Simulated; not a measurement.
The reference is a 20-atom supercell of CsPbCl3 in the cubic perovskite structure (space group Pm-3m, No. 221; a = 5.736 Å) at its relaxed geometry.

(Cell as relaxed with PBE.)

Levels (PAW): PBE (420 eV, no spin-orbit coupling); r2SCAN (500 eV, no spin-orbit coupling).

Each level relaxes its own structure.

It is then changed as follows: one Cs atom is replaced by H, atoms relaxed at fixed cell, starting from a slightly rattled geometry.

```tsv
quantity	PBE	r2SCAN
largest displacement of a host atom from its site in the perfect cell	0.15 Å	[?]
pressure	-0.9 GPa	[?]
total moment of the cell	1.1 μB	[?]
gap of the supercell	zero	[?]
```

What does r2SCAN give?


- largest displacement of a host atom from its site in the perfect cell, r2SCAN: 0.16 Å
- pressure, r2SCAN: -1.0 GPa
- total moment of the cell, r2SCAN: 1.3 μB
- gap of the supercell, r2SCAN: zero

PBE's pressure lies 0.16 GPa above r2SCAN's; PBE's total moment of the cell lies 0.2 μB below r2SCAN's; the two agree on the gap of the supercell. Neither level is exact; r2SCAN is the comparison here, not a measurement.

The magnetic state is the one reached from the starting moments; the real material's order can differ, and small cells can't hold many antiferromagnetic ones. In so small a cell the defect repeats every few ångströms: this is an ordered compound, not a dilute defect. A case with no gap was solved on a k-mesh chosen for an insulator, which is coarse for it. With Pb present, leaving out spin-orbit coupling can change the band edges. Many cubic perovskites are stable only at high temperature; tilts and polar distortions were not tested. This is not the structure that CsPbCl3 has at room temperature and ambient pressure.
